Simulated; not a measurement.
A periodic model of liquid or glassy (it is in mid-quench) Ir17Ni12Ta19: The frame is taken from the quench, at a set temperature of 2175 K (mean kinetic temperature of the ramp that ends there 2301 K), run with the CHGNet potential and a short-range wall. The volume is set by the preparation, not predicted. It is a model cell: composition and starting density were chosen by hand, and all elements were melted together. Levels lie close to the Fermi energy in this frame, and no moments were tried. The stretch lasted under a few ps.

```
CELL_PARAMETERS angstrom
      9.07975     0.00000     0.00000
      0.00000     9.07975     0.00000
      0.00000     0.00000     9.07975
ATOMIC_POSITIONS crystal
  Ir 0.11188 0.46539 0.35002
  Ir 0.86002 0.25728 0.25783
  Ir 0.12201 0.71987 0.18965
  Ir 0.58029 0.84388 0.98583
  Ir 0.76873 0.05438 0.84791
  Ir 0.11059 0.04193 0.55442
  Ir 0.84323 0.60845 0.24998
  Ir 0.98291 0.10584 0.03781
  Ir 0.59632 0.48473 0.29794
  Ir 0.24689 0.79049 0.67783
  Ir 0.88783 0.90468 0.23566
  Ir 0.30435 0.34066 0.85201
  Ir 0.85273 0.55613 0.77113
  Ir 0.25470 0.18277 0.05617
  Ir 0.13276 0.50546 0.65229
  Ir 0.42676 0.03662 0.29503
  Ir 0.67607 0.57245 0.00906
  Ni 0.61475 0.13173 0.61166
  Ni 0.62728 0.21076 0.37594
  Ni 0.26056 0.85034 0.39306
  Ni 0.61359 0.61048 0.59861
  Ni 0.77290 0.80374 0.48487
  Ni 0.46118 0.09017 0.90809
  Ni 0.10594 0.64159 0.88680
  Ni 0.51368 0.36426 0.03916
  Ni 0.06672 0.97546 0.80875
  Ni 0.92890 0.78805 0.72050
  Ni 0.33903 0.01233 0.72491
  Ni 0.49004 0.35695 0.54896
  Ta 0.59827 0.74038 0.25875
  Ta 0.68300 0.06236 0.12967
  Ta 0.84292 0.45275 0.50150
  Ta 0.11558 0.07251 0.28184
  Ta 0.80352 0.34243 0.01371
  Ta 0.48392 0.92866 0.53288
  Ta 0.23955 0.87974 0.99995
  Ta 0.06114 0.39858 0.08004
  Ta 0.33352 0.59171 0.11769
  Ta 0.44534 0.64357 0.81499
  Ta 0.02248 0.74091 0.50336
  Ta 0.83992 0.06108 0.47667
  Ta 0.27983 0.23869 0.60728
  Ta 0.36563 0.30845 0.28166
  Ta 0.66304 0.84187 0.72741
  Ta 0.87587 0.79377 0.97153
  Ta 0.34363 0.60971 0.43849
  Ta 0.00595 0.25134 0.78999
  Ta 0.59922 0.35855 0.76648
```

All values below come from PBE, scalar-relativistic without spin-orbit coupling (plane waves to 420 eV, PAW). Sampling: one k-point at (1/4, 1/4, 1/4); Fermi-Dirac width 0.1 eV; no spin polarisation. One k-point is coarse where levels lie close to the Fermi energy, as here: forces can move by some tenths of an eV/Å on a denser mesh.

**Question.** What static pressure (without the ions' kinetic part) does the frame have on this sampling and cutoff?

**Answer.** 11.58 GPa

**Question.** Give the DFT forces beside those of the CHGNet potential, and the mean absolute difference of the components.

**Answer.** 
| atom | Fx | Fy | Fz | Fx CHGNet | Fy CHGNet | Fz CHGNet |
|---|---|---|---|---|---|---|
| Ir1 | -0.03 | -1.04 | 0.89 | -0.41 | -0.52 | 0.85 |
| Ir2 | 1.25 | 1.28 | 3.20 | 1.86 | 0.88 | 2.68 |
| Ir3 | -2.67 | 0.65 | 0.38 | -2.93 | 0.16 | 1.07 |
| Ir4 | -3.15 | 0.39 | 1.21 | -2.59 | 0.07 | 1.57 |
| Ir5 | 0.46 | 2.97 | 0.02 | 0.42 | 2.66 | -0.35 |
| Ir6 | -1.19 | -1.54 | 0.10 | -0.47 | -1.59 | 0.64 |
| Ir7 | 3.24 | 0.16 | 0.13 | 3.20 | -0.43 | 0.02 |
| Ir8 | -0.10 | -1.43 | -0.76 | -0.37 | -1.47 | -0.69 |
| Ir9 | -1.60 | -3.48 | 0.78 | -1.02 | -2.80 | 0.60 |
| Ir10 | -1.04 | -2.32 | -0.69 | -1.03 | -2.64 | -0.22 |
| Ir11 | -0.87 | -0.94 | 1.52 | -0.21 | -1.21 | 1.19 |
| Ir12 | 0.77 | 3.11 | -0.89 | 0.35 | 3.40 | -0.30 |
| Ir13 | -0.61 | -3.57 | -0.09 | -1.02 | -3.53 | 0.28 |
| Ir14 | 1.66 | -1.71 | 1.43 | 0.75 | -1.75 | 1.05 |
| Ir15 | -0.47 | -1.44 | 0.13 | 0.08 | -0.75 | -0.49 |
| Ir16 | 0.19 | -0.09 | -2.59 | -0.28 | -0.22 | -2.88 |
| Ir17 | -1.78 | 1.99 | -0.04 | -1.33 | 2.04 | -0.55 |
| Ni18 | 0.39 | 0.36 | 2.00 | 0.32 | 0.34 | 2.66 |
| Ni19 | -0.40 | 0.29 | -0.10 | -0.66 | 0.37 | -0.59 |
| Ni20 | -0.55 | 0.14 | 0.18 | -0.56 | 0.50 | -0.40 |
| Ni21 | -0.30 | -0.91 | -1.34 | -0.24 | -1.04 | -1.19 |
| Ni22 | -1.28 | -0.99 | -1.18 | -1.59 | -1.02 | -1.07 |
| Ni23 | 1.82 | 1.26 | 0.82 | 2.57 | 1.34 | 1.38 |
| Ni24 | 0.58 | -0.16 | 1.13 | 0.46 | 0.08 | 0.83 |
| Ni25 | -0.91 | -1.48 | 0.47 | -1.08 | -1.20 | 0.27 |
| Ni26 | -0.15 | 0.06 | 1.05 | 0.19 | 0.35 | 0.88 |
| Ni27 | 0.18 | 2.57 | -0.44 | 0.67 | 2.47 | -0.50 |
| Ni28 | 0.25 | 2.11 | 1.88 | -0.57 | 1.52 | 1.06 |
| Ni29 | 1.19 | 2.34 | -3.13 | 1.07 | 2.40 | -3.20 |
| Ta30 | -0.83 | 4.17 | -0.01 | -0.58 | 3.80 | 0.35 |
| Ta31 | -1.02 | 0.58 | 0.49 | -1.43 | 0.86 | 0.51 |
| Ta32 | 0.05 | -1.11 | 0.04 | -0.31 | -0.56 | 0.29 |
| Ta33 | 0.40 | 0.53 | 0.73 | 1.03 | 0.17 | 0.20 |
| Ta34 | -2.80 | -1.33 | -2.33 | -2.36 | -0.44 | -2.37 |
| Ta35 | -0.71 | -1.80 | -2.43 | -0.59 | -2.18 | -1.88 |
| Ta36 | 1.00 | 1.30 | -0.59 | 1.15 | 1.26 | -0.81 |
| Ta37 | 4.00 | 2.44 | -0.05 | 2.50 | 2.04 | 0.08 |
| Ta38 | 3.34 | -1.81 | -1.42 | 2.83 | -1.92 | -1.28 |
| Ta39 | -2.33 | -1.98 | -0.08 | -1.55 | -1.39 | -0.30 |
| Ta40 | 2.39 | -1.70 | -3.99 | 1.86 | -1.50 | -3.83 |
| Ta41 | 0.00 | 0.30 | 1.29 | -0.74 | 0.60 | 1.59 |
| Ta42 | -1.26 | 2.13 | -1.81 | -0.57 | 1.62 | -1.85 |
| Ta43 | -1.09 | 0.56 | 0.09 | -0.19 | 0.84 | 0.34 |
| Ta44 | 1.30 | -0.64 | -0.14 | 0.53 | -0.70 | -0.36 |
| Ta45 | 0.74 | 0.15 | 2.48 | 0.50 | -0.55 | 2.32 |
| Ta46 | 0.40 | -1.55 | 1.62 | 0.43 | -1.37 | 1.65 |
| Ta47 | -0.26 | 1.09 | -2.54 | -0.10 | 0.78 | -1.83 |
| Ta48 | 1.80 | 0.10 | 2.59 | 2.07 | 0.25 | 2.56 |
(forces in eV/Å)
Mean absolute difference 0.344 eV/Å against an r.m.s. DFT component of 1.57 eV/Å.
